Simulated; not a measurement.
# A computed series for Lu: response to strain

Take Lu in the hcp (Mg type) structure (space group P6_3/mmc, No. 194; relaxed with 0.1 eV smearing) as the base.

```
Lu
1.0
    3.50616     0.00000     0.00000
   -1.75308     3.03643     0.00000
    0.00000     0.00000     5.48202
Lu
2
Cartesian
  0.00000   2.02428   4.11151
  1.75308   1.01214   1.37050
```

Cartesian axes are those of the cell as printed.

Strains are applied to the cell and any free atomic positions relax; under biaxial strain the out-of-plane vector relaxes too.

Level of theory: Kohn–Sham DFT with the PBE functional, run with PAW and 420 eV plane waves, spin-orbit coupling left out.

Notes on the quantities. in-plane stress: mean in-plane stress (compression positive).

```json
[
 {"change": "base", "volume per atom": "29.18 Å³", "in-plane stress": "–"},
 {"change": "biaxial strain −3.20 %, plane normal [001], relaxed out of plane", "volume per atom": "___", "in-plane stress": "___"},
 {"change": "biaxial strain −3.15 %, plane normal [001], relaxed out of plane", "volume per atom": "___", "in-plane stress": "+3.7 GPa"},
 {"change": "biaxial strain −1.14 %, plane normal [001], relaxed out of plane", "volume per atom": "28.68 Å³", "in-plane stress": "+1.3 GPa"},
 {"change": "biaxial strain −0.43 %, plane normal [001], relaxed out of plane", "volume per atom": "28.99 Å³", "in-plane stress": "+0.5 GPa"},
 {"change": "biaxial strain −0.36 %, plane normal [001], relaxed out of plane", "volume per atom": "29.02 Å³", "in-plane stress": "+0.4 GPa"},
 {"change": "biaxial strain +2.51 %, plane normal [001], relaxed out of plane", "volume per atom": "30.32 Å³", "in-plane stress": "___"},
 {"change": "biaxial strain +3.83 %, plane normal [001], relaxed out of plane", "volume per atom": "30.94 Å³", "in-plane stress": "-3.6 GPa"},
 {"change": "isotropic strain −1.80 %", "volume per atom": "27.63 Å³", "in-plane stress": "–"},
 {"change": "uniaxial strain ε_zz = +1.05 %", "volume per atom": "29.49 Å³", "in-plane stress": "–"}
]
```

### Question
Complete the table.

### Answer

- biaxial strain −3.20 %, plane normal [001], relaxed out of plane, volume per atom: 27.81 Å³
- biaxial strain −3.20 %, plane normal [001], relaxed out of plane, in-plane stress: +3.8 GPa
- biaxial strain −3.15 %, plane normal [001], relaxed out of plane, volume per atom: 27.83 Å³
- biaxial strain +2.51 %, plane normal [001], relaxed out of plane, in-plane stress: -2.5 GPa

Whether these cells are dynamically stable was not tested.
